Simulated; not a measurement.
# BeTe: strain along the normal

BeTe (zinc blende, F-43m, 22.003 Å³/atom at rest) under an equal strain ε in the (001) plane with the normal axis free, as in a coherent film. PBEsol in a plane-wave DFT program (PAW, default set), 420 eV, 10×10×10 Γ-centred mesh, Fermi-Dirac smearing 0.05 eV; ions are relaxed within the symmetry of each cell.

Here s stands for strain and y for normal strain.

```csv
strain (%),normal strain (%)
-1.50,1.20
-1.00,0.81
-0.50,0.41
0.00,0.00
0.50,-0.40
1.00,-0.80
1.50,-1.22
3.00,?
```

Fit y of the 7 rows that show it with a straight line. Means: s 0, y 0.000. About the means, the sum of products is -5.6450 and the sum of squares of s is 7.0000; the slope is their ratio. Least squares gives y = 0.000 - 0.8064·s. Residuals (row less fit): -0.010, 0.004, 0.007, 0.000, 0.003, 0.006, -0.010; standard error 0.008 (degrees of freedom: 5). The slope, -0.81 ± 0.00, is the elastic response of the normal axis, −2C12/C11 for this plane.

Q: What does the fit predict for y at s = 3.00, and how far is the calculated value from it?

A: y = 0.000 - 0.8064 × 3.0 = -2.419%. The calculation gives -2.48%, 0.061% below the prediction (1.7 % of the range of y in the table). The row lies outside the fitted rows, so this is an extrapolation. From the scatter of the fitted rows alone, a prediction at this place has a standard error of 0.012%, so the miss is 5.1 times that.

One order more, fitted to all 13 runs of the series, follows each within 0.01, so the miss is the next term of a smooth law. Rows are the converged runs of the series near zero and its far end; series whose fitted rows scatter by over a few per cent of the range, as at a crossing or softening among them, aren't shown in this form. Most that stay on the fit to the last digits aren't either.
